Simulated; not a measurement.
BAs (Imm2), the program with PBE with spin-orbit coupling, rigid bands: Condition of this run: uniaxial stress along [110] of -9.6 GPa (compression positive) (the target of the relaxation). band gap 0.71 eV, N_c = 2.26e19 cm⁻³ and N_v = 3.67e18 cm⁻³ at 300 K, conductivity masses along x (a = (0.04, 2.42, 2.36) Å; b = (2.42, 0.04, 2.36) Å; c = (2.47, 2.47, 0.00) Å) of 0.242 mₑ (electrons) and 0.297 mₑ (holes). Take k_BT = 0.02585 eV.

Task: Find the intrinsic carrier density and the intrinsic Fermi level.

Result: n_i = √(N_c N_v) exp(−E_g/2k_BT) = 9.11e18 × exp(−13.73) = 9.9e12 cm⁻³. The level lies (k_BT/2) ln(N_v/N_c) = -23 meV from mid-gap (positive towards the conduction band). Each 0.1 eV added to the gap lowers n_i by a factor of 6.9.

Task: What thermal injection velocity √(2k_BT/πm) limits a ballistic channel along the direction named?

Result: 1.09e7 cm/s for electrons and 9.87e6 cm/s for holes, a ratio of √(m_h/m_e) = 1.11, for dilute carriers.

Task: What built-in voltage has an abrupt junction with N_A = 1e17 and N_D = 1e18 cm⁻³, all dopants ionised?

Result: V_bi = E_g/e − (k_BT/e) ln(N_c N_v/(N_A N_D)) = 0.71 − 0.02585 × 6.72 = 0.54 V. It follows the computed gap one for one.

Rigid, parabolic bands with the computed gap; masses take one relaxation time for all states. Geometry: cell and atoms relaxed with PBEsol.
